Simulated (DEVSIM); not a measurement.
## abrupt InP n-p junction

Structure: abrupt InP n-p junction, at 300 K.

| layer (left to right) | material | thickness (μm) | Nd (cm⁻³) | Na (cm⁻³) | τn (s) | τp (s) |
|---|---|---|---|---|---|---|
| 1 | InP | 6.00 | 8.5e16 | - | 3e-9 | 3e-9 |
| 2 | InP | 53.0 | - | 2.1e16 | 3e-9 | 3e-9 |

Left contact: ohmic. Right contact: ohmic. Voltage is applied to the left contact. Recombination: SRH at mid-gap, radiative. Mobility is μmin + (μ − μmin)/(1 + (N/Nref)^α).

This is a model device: material constants are rounded textbook-type values typed into the input, and sizes, dopings and lifetimes were drawn at random. Values at 300 K.

```csv
parameter,InP
gap (eV),1.344
affinity (eV),4.38
permittivity,12.5
Nc (cm⁻³),5.7e17
Nv (cm⁻³),1.1e19
μn (cm²/Vs),5200
μp (cm²/Vs),170
"μn,min",400
"μp,min",10
"Nref,n",3e17
"Nref,p",4.9e17
αn,0.47
αp,0.62
B (cm³/s),1.2e-10
```

DEVSIM, 1D drift-diffusion, Boltzmann statistics, complete ionisation; no tunnelling, impact ionisation, image-force lowering or self-heating.

The potential step across the device at zero bias is 1.133 V. The largest field in the device at zero bias comes out as 73000 V/cm. The dark forward voltage at 1 A/cm² is 0.937 V and the dark forward voltage at 100 A/cm² comes out as 1.798 V.

Dark reverse current:

| V (V) | J (A/cm²) |
|---|---|
| 0.04 | 3.9e-10 |
| 0.10 | 7.8e-10 |
| 0.20 | 1.3e-9 |
| 0.30 | 1.8e-9 |
| 0.40 | 2.3e-9 |
| 0.60 | 3.2e-9 |
| 0.80 | 3.9e-9 |
| 1.00 | 4.7e-9 |
| 1.30 | 5.7e-9 |
| 1.60 | 6.6e-9 |
| 2.00 | 7.8e-9 |

Dark forward current:

```
V (V)  J (A/cm²)
-----  ---------
-0.05   -9.3e-10
-0.20    -2.6e-8
-0.30    -1.9e-7
-0.45    -4.0e-6
-0.60    -8.7e-5
-0.70   -0.00081
-0.85     -0.063
-1.00       -4.0
-1.15        -17
-1.25        -27
-1.40        -44
-1.55        -63
-1.65        -77
-1.80       -100
```
